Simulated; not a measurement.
For PbI2 (layered; R-3m, No. 166, 6 atoms in the primitive cell; a and c are those of the hexagonal cell of 18 atoms; start mp-569595), PBE (plane waves, PAW) gives:

```
Quantity                   Value
------------------  ------------
lattice constant a       4.674 Å
c axis length           47.081 Å
bulk modulus B0         2.09 GPa
cohesive energy     2.53 eV/atom
```

**Question.** What does r²SCAN (PAW) give for the same quantities?

**Answer.** 
- lattice constant a: 4.627 Å (decreases by 1.0 %)
- lattice parameter c: 43.998 Å (shrinks by 6.5 %)
- bulk modulus: 7.93 GPa (grows by 280 %)
- cohesive energy: 2.55 eV/atom (is nearly the same)

Changes are worked out from the printed values.

Unless a cell is named, each level is at its own relaxed cell (PBE 49.50, r²SCAN 45.31 Å³/atom).

Neither level has a dispersion correction. PBE misses most of the van der Waals attraction between the layers and r²SCAN part of it, which makes c too long and the crystal too soft along it, most of all in PBE.

Levels without +SOC leave out spin–orbit coupling, which shifts energies and cells of such heavy elements.

Caveats: the bulk modulus is −V dP/dV from two relaxed cells at ±2 % in volume (PBE, r²SCAN); the relaxation could not lower the start's symmetry, so the cell can be a saddle point above a distorted one (PBE, r²SCAN). The program's density-functional and Hartree–Fock values are scalar-relativistic unless marked +SOC, with PAW data made under PBE.

A start named mp-… is a Materials Project structure, which need not be a measured phase.
